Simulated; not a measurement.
```yaml
crystal:
  lattice:
    - [4.04775, 0.00000, 0.00000]
    - [0.00000, 6.64665, 0.00000]
    - [0.00000, 0.00000, 38.02585]
  atoms:
    - { symbol: Zn, position: [0.00000, 0.99814, 0.00322] }
    - { symbol: Se, position: [0.00000, 0.36949, 0.00287] }
    - { symbol: Zn, position: [0.50000, 0.49578, 0.03345] }
    - { symbol: Se, position: [0.50000, 0.86941, 0.03341] }
    - { symbol: Zn, position: [0.50000, 0.99528, 0.09484] }
    - { symbol: Se, position: [0.50000, 0.36955, 0.09487] }
    - { symbol: Zn, position: [0.00000, 0.49550, 0.12556] }
    - { symbol: Se, position: [0.00000, 0.86967, 0.12558] }
    - { symbol: Zn, position: [0.00000, 0.99555, 0.18701] }
    - { symbol: Se, position: [0.00000, 0.36975, 0.18701] }
    - { symbol: Zn, position: [0.50000, 0.49555, 0.21772] }
    - { symbol: Se, position: [0.50000, 0.86975, 0.21771] }
    - { symbol: Zn, position: [0.50000, 0.99550, 0.27916] }
    - { symbol: Se, position: [0.50000, 0.36967, 0.27915] }
    - { symbol: Zn, position: [0.00000, 0.49528, 0.30989] }
    - { symbol: Se, position: [0.00000, 0.86955, 0.30985] }
    - { symbol: Zn, position: [0.00000, 0.99578, 0.37128] }
    - { symbol: Se, position: [0.00000, 0.36941, 0.37131] }
    - { symbol: Zn, position: [0.50000, 0.49814, 0.40151] }
    - { symbol: Se, position: [0.50000, 0.86949, 0.40185] }
    - { symbol: Cd, position: [0.50000, 0.99292, 0.46872] }
    - { symbol: Se, position: [0.50000, 0.38829, 0.46359] }
    - { symbol: Cd, position: [0.00000, 0.49772, 0.50368] }
    - { symbol: Se, position: [0.00000, 0.89106, 0.50955] }
    - { symbol: Cd, position: [0.00000, 0.99699, 0.57731] }
    - { symbol: Se, position: [0.00000, 0.39029, 0.57126] }
    - { symbol: Cd, position: [0.50000, 0.49717, 0.61149] }
    - { symbol: Se, position: [0.50000, 0.89040, 0.61762] }
    - { symbol: Cd, position: [0.50000, 0.99691, 0.68532] }
    - { symbol: Se, position: [0.50000, 0.39012, 0.67913] }
    - { symbol: Cd, position: [0.00000, 0.49691, 0.71941] }
    - { symbol: Se, position: [0.00000, 0.89012, 0.72559] }
    - { symbol: Cd, position: [0.00000, 0.99717, 0.79323] }
    - { symbol: Se, position: [0.00000, 0.39040, 0.78710] }
    - { symbol: Cd, position: [0.50000, 0.49699, 0.82741] }
    - { symbol: Se, position: [0.50000, 0.89029, 0.83346] }
    - { symbol: Cd, position: [0.50000, 0.99772, 0.90104] }
    - { symbol: Se, position: [0.50000, 0.39106, 0.89518] }
    - { symbol: Cd, position: [0.00000, 0.49292, 0.93600] }
    - { symbol: Se, position: [0.00000, 0.88829, 0.94113] }
```

The numbers are results of PBE (plane waves to 420 eV, PAW), not measurements. No spin–orbit coupling; PBE gaps are too small against experiment. Its k-point mesh 6×4×1, Fermi–Dirac width 0.01 eV.

### Question
This cell holds two materials in layers. Name them, and give its gap and the valence band offset between them.

### Answer
A (10-10) superlattice of 5 layers of ZnSe and 5 of CdSe (both in the wurtzite type), in-plane lattice that of ZnSe; the cell holds Zn10Se20Cd10 (ZnSe held in this type, which need not be the stable form). Offsets are the edge of CdSe less that of ZnSe.
| Quantity | Result |
|---|---|
| strain of bulk CdSe held on this lattice, in plane and along the normal | -7.65 and -7.10 %, then +8.19 % |
| PBE gap of the superlattice over the mesh and listed points off it | 0.58 eV |
| valence offset, CdSe less ZnSe (PBE) | +0.31 eV |
